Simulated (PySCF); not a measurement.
PySCF 2.14.0, CAM-B3LYP/def2-svp: Hf(O)(F)(NH2) ([NH2][Hf](=[O])[F]), 6 atoms. The geometry is a generated start, not checked to be a minimum at this level.

| Quantity | Result |
|---|---|
| task | energy |
| method | cam-b3lyp |
| basis | def2-svp |
| mol.max_memory | 7000 MB |
| mf.init_guess | minao (default) |
| mf.DIIS | CDIIS (default) |
| mf.diis_space | 8 (default) |
| mf.conv_tol | 1e-09 (default) |
| mf.grids.level | 3 (default) |
| effective core potentials | those of the basis set, past Kr |
| basis functions (reference run) | 84 |
| grid points (reference run) | 85656 |

```xyz
6

Hf    -0.5299     0.3140    -0.6206
O     -1.8314    -0.8452    -0.8508
F     -0.7344     1.8893    -1.6060
N      0.7627    -0.2823     0.7811
H      1.6665     0.1047     1.0484
H      0.6665    -1.1805     1.2479
```

The reference run uses exact four-centre integrals. One run each, on a shared machine, so no times are given.

Settings tried, all else as in the reference:
- density fitting of J alone, exact K
- COSX exchange (sgx_fit, pjs) with fitted J, mf.with_df.grids_level_i = 1, mf.with_df.grids_level_f = 1
- density fitting, auxbasis = autoaux
- COSX exchange (sgx_fit, pjs) with fitted J, mf.with_df.grids_level_i = 1, mf.with_df.grids_level_f = 4
- density fitting
- density fitting, auxbasis = def2-universal-jfit
- COSX exchange (sgx_fit, pjs) with fitted J, mf.with_df.grids_level_i = 1, mf.with_df.grids_level_f = 2 (default)
- COSX exchange (sgx_fit, pjs) with fitted J, mf.with_df.grids_level_i = 1, mf.with_df.grids_level_f = 3

Task: Which of these stay within 0.10 meV/atom in energy of the reference run?

Result: Within it: density fitting. At the edge (between 0.75 and 1.33 times the tolerance): density fitting, auxbasis = autoaux. Outside: COSX exchange (sgx_fit, pjs) with fitted J, mf.with_df.grids_level_i = 1, mf.with_df.grids_level_f = 3; COSX exchange (sgx_fit, pjs) with fitted J, mf.with_df.grids_level_i = 1, mf.with_df.grids_level_f = 2 (default); COSX exchange (sgx_fit, pjs) with fitted J, mf.with_df.grids_level_i = 1, mf.with_df.grids_level_f = 4; density fitting of J alone, exact K; COSX exchange (sgx_fit, pjs) with fitted J, mf.with_df.grids_level_i = 1, mf.with_df.grids_level_f = 1; density fitting, auxbasis = def2-universal-jfit.

```json
[
 {"setting": "density fitting", "energy against the reference": "−0.043 meV/atom"},
 {"setting": "density fitting, auxbasis = autoaux", "energy against the reference": "−0.080 meV/atom"},
 {"setting": "COSX exchange (sgx_fit, pjs) with fitted J, mf.with_df.grids_level_i = 1, mf.with_df.grids_level_f = 3", "energy against the reference": "−0.24 meV/atom"},
 {"setting": "COSX exchange (sgx_fit, pjs) with fitted J, mf.with_df.grids_level_i = 1, mf.with_df.grids_level_f = 2 (default)", "energy against the reference": "−0.25 meV/atom"},
 {"setting": "COSX exchange (sgx_fit, pjs) with fitted J, mf.with_df.grids_level_i = 1, mf.with_df.grids_level_f = 4", "energy against the reference": "−0.25 meV/atom"},
 {"setting": "density fitting of J alone, exact K", "energy against the reference": "−0.25 meV/atom"},
 {"setting": "COSX exchange (sgx_fit, pjs) with fitted J, mf.with_df.grids_level_i = 1, mf.with_df.grids_level_f = 1", "energy against the reference": "−0.59 meV/atom"},
 {"setting": "density fitting, auxbasis = def2-universal-jfit", "energy against the reference": "+27 meV/atom"}
]
```

Total energies are compared; such shifts often cancel in part in energy differences. sgx_fit (COSX, pjs=True) fits J as well, so its difference is the sum of the grid's shift in exchange and the fit's in Coulomb. def2-universal-jfit is made for Coulomb alone and misses functions that exchange needs. No test of the SCF solution's stability was run. Also tried and not ranked: density fitting, auxbasis = def2-universal-jkfit (same energy as a listed run). The tolerance is a choice made for this comparison.
